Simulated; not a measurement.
# The tetragonal phase of HfO2 against guest size

Cells of 16 cation and 32 anion sites of HfO2, atoms and cell relaxed at PBE from the phase named, static lattice at 0 K. Energies are per cation site over the monoclinic cell of the same make-up. Metal guests replace cations. Two guests sit on neighbouring sites. A vacancy empties an O site next to the guests. Each value rests on one vacancy site per phase. These are ordered model cells; other placings weren't searched. A relaxation keeps the symmetry of its start, so the tetragonal cells (Cmm2) had no distortion open that lowers it, and may be saddles, while the monoclinic ones (P1) were free; none was kicked.

Plane-wave PAW runs of the program, PBE at 420 eV, without spin–orbit coupling or a Hubbard term. No spin polarisation.

Radii are Shannon's six-fold crystal radii of the formal state, as pymatgen tabulates them.

This series is shown because its other rows fall roughly with radius, though with wide scatter about a line; not every series does.

```csv
cell,radius (Å),energy over monoclinic (meV)
with two Al and one O vacancy,0.68,131
with two Ga and one O vacancy,0.76,138
with two Sc and one O vacancy,0.89,?
with two In and one O vacancy,0.94,141
with two Lu and one O vacancy,1.00,103
with two Y and one O vacancy,1.04,90
with two La and one O vacancy,1.17,66
```

### Question
Fit a straight line to the 6 rows with values and predict the withheld one.

### Answer
The means are 0.932 Å and 111.5 meV; Σ(x − x̄)(y − ȳ) = -22.96 and Σ(x − x̄)² = 0.1661, so the slope is -138.3 meV per Å, and the rows scatter about the line by 15.2 meV (root mean square). At 0.89 the line gives 111.5 + (-138.3) × (-0.042) = 117 meV. The run itself gave 132 meV, +15 meV from the line.
